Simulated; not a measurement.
Cohesive energy of WSi2 (model structure, from the fluorite type, Fm-3m, No. 225) at several levels of theory

No measured value is used here.

```
level (code)         value (eV/atom)  cell (Å³/atom)
-------------------  ---------------  --------------
LDA                    6.46           16.24
PBE                    5.32           17.04
PBEsol                 5.88           16.55
PBE-D3(BJ)              [?]           16.50
r²SCAN                 5.17           16.71
```

Problem. What belongs in the gaps?

Solution. 
- PBE-D3(BJ), value (eV/atom): 5.78

Density-functional levels without +SOC have no spin–orbit coupling, which shifts binding energies of heavy elements. Each level is taken at its own relaxed cell. Cutoffs differ between the levels. The program's density-functional and Hartree–Fock values are scalar-relativistic unless marked +SOC, with PAW data made under PBE.

A model structure was made by putting elements into a prototype or built by hand; it is no filed structure, need not be a known phase, and can be a saddle point held by its symmetry.
